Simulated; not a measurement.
Start of a relaxation of PbI2 on PbI2 (PbI2 octahedral (1T); facing I atop I, which symmetry holds and which is mostly a maximum against sliding):

```
CELL_PARAMETERS angstrom
      4.55003     0.00000     0.00000
     -2.27502     3.94044     0.00000
      0.00000     0.00000    28.58000
ATOMIC_POSITIONS crystal
  I  0.66667 0.33333 0.31491
  Pb 0.00000 0.00000 0.38034
  I  0.33333 0.66667 0.44577
  I  0.33333 0.66667 0.55423
  Pb 0.66667 0.33333 0.61966
  I  0.00000 0.00000 0.68509
```

Computed with PBE+D3(BJ) (plane waves to 420 eV, PAW). No spin–orbit coupling. Its k-point mesh 9×9×1, Fermi–Dirac width 0.01 eV. A dipole correction is on.

Held fixed: the whole cell; free forces relaxed under 0.012 eV/Å.

Task: What does it relax into, and how much energy is released?

Result: The energy falls by 0.487 eV, and the end has space group P-3m1, which the start had and the run cannot lower; the largest move of an atom within the cell is 0.549 Å (I6).

```
CELL_PARAMETERS angstrom
      4.55003     0.00000     0.00000
     -2.27502     3.94044     0.00000
      0.00000     0.00000    28.58000
ATOMIC_POSITIONS crystal
  I  0.66667 0.33333 0.29570
  Pb 0.00000 0.00000 0.36226
  I  0.33333 0.66667 0.42880
  I  0.33333 0.66667 0.57120
  Pb 0.66667 0.33333 0.63773
  I  0.00000 0.00000 0.70430
```
